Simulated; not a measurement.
Start of a relaxation of tetragonal BaTiO3 (0 0 1) on silicon (0 0 1) (film strained to the substrate, faces as cut), prepared with a machine-learned potential:

```yaml
crystal:
  lattice:
    - [3.86787, 0.00000, 0.07023]
    - [0.00000, 3.86787, -0.04023]
    - [0.86756, 1.29988, 31.56664]
  atoms:
    - { symbol: Si, position: [0.97099, 0.89077, 0.10134] }
    - { symbol: Si, position: [0.48641, 0.83164, 0.05924] }
    - { symbol: Si, position: [0.44077, 0.38149, 0.18778] }
    - { symbol: Si, position: [0.95666, 0.38486, 0.14447] }
    - { symbol: Si, position: [0.90877, 0.86618, 0.27378] }
    - { symbol: Si, position: [0.42502, 0.87318, 0.23065] }
    - { symbol: Si, position: [0.37575, 0.34661, 0.36002] }
    - { symbol: Si, position: [0.89180, 0.35621, 0.31690] }
    - { symbol: Si, position: [0.84487, 0.82766, 0.44621] }
    - { symbol: Si, position: [0.36076, 0.83635, 0.40303] }
    - { symbol: Si, position: [0.30957, 0.27403, 0.53148] }
    - { symbol: Si, position: [0.83007, 0.31679, 0.48916] }
    - { symbol: Ba, position: [0.68966, 0.22628, 0.67448] }
    - { symbol: Ti, position: [0.19918, 0.74611, 0.60415] }
    - { symbol: O, position: [0.20280, 0.72917, 0.66282] }
    - { symbol: O, position: [0.26027, 0.25168, 0.58485] }
    - { symbol: O, position: [0.73743, 0.74712, 0.60354] }
    - { symbol: Ba, position: [0.64417, 0.18769, 0.81555] }
    - { symbol: Ti, position: [0.16703, 0.70561, 0.74796] }
    - { symbol: O, position: [0.14709, 0.68994, 0.80590] }
    - { symbol: O, position: [0.16919, 0.20802, 0.73895] }
    - { symbol: O, position: [0.66999, 0.70818, 0.73913] }
    - { symbol: Ba, position: [0.59580, 0.16305, 0.95826] }
    - { symbol: Ti, position: [0.11998, 0.67227, 0.88843] }
    - { symbol: O, position: [0.09843, 0.65789, 0.94625] }
    - { symbol: O, position: [0.12047, 0.17075, 0.87996] }
    - { symbol: O, position: [0.62089, 0.66956, 0.87994] }
```

These are PBE (plane waves to 420 eV, PAW) values and carry that method's errors. Scalar-relativistic, without spin–orbit coupling; the runs are not spin-polarised. Its k-point mesh 6×6×1, Fermi–Dirac width 0.05 eV.

Held fixed: cell quantities a, b, gamma; free forces relaxed under 0.04 eV/Å.

Task: What does it relax into, and how much energy is released?

Result: The energy falls by 0.295 eV, and the end has space group P1.

```yaml
crystal:
  lattice:
    - [3.86744, 0.00038, 0.09099]
    - [0.00126, 3.86677, -0.10076]
    - [1.03864, 0.80484, 31.47493]
  atoms:
    - { symbol: Si, position: [0.99450, 0.77108, 0.09956] }
    - { symbol: Si, position: [0.51433, 0.76977, 0.05650] }
    - { symbol: Si, position: [0.45432, 0.27200, 0.18665] }
    - { symbol: Si, position: [0.97427, 0.27127, 0.14335] }
    - { symbol: Si, position: [0.91412, 0.77320, 0.27346] }
    - { symbol: Si, position: [0.43414, 0.77223, 0.23004] }
    - { symbol: Si, position: [0.37422, 0.27432, 0.36027] }
    - { symbol: Si, position: [0.89421, 0.27333, 0.31689] }
    - { symbol: Si, position: [0.83388, 0.78300, 0.44715] }
    - { symbol: Si, position: [0.35388, 0.77396, 0.40374] }
    - { symbol: Si, position: [0.30050, 0.19400, 0.53072] }
    - { symbol: Si, position: [0.81840, 0.28347, 0.49133] }
    - { symbol: Ba, position: [0.69952, 0.26486, 0.67517] }
    - { symbol: Ti, position: [0.21281, 0.76188, 0.60177] }
    - { symbol: O, position: [0.21459, 0.76683, 0.65989] }
    - { symbol: O, position: [0.26216, 0.27048, 0.58411] }
    - { symbol: O, position: [0.75040, 0.76883, 0.59863] }
    - { symbol: Ba, position: [0.63502, 0.26735, 0.81865] }
    - { symbol: Ti, position: [0.16743, 0.76668, 0.74807] }
    - { symbol: O, position: [0.14129, 0.76716, 0.80518] }
    - { symbol: O, position: [0.17217, 0.26654, 0.73747] }
    - { symbol: O, position: [0.67214, 0.76638, 0.73810] }
    - { symbol: Ba, position: [0.56772, 0.26856, 0.96378] }
    - { symbol: Ti, position: [0.10107, 0.76799, 0.89168] }
    - { symbol: O, position: [0.07461, 0.76825, 0.94871] }
    - { symbol: O, position: [0.10604, 0.26784, 0.88189] }
    - { symbol: O, position: [0.60608, 0.76779, 0.88146] }
```
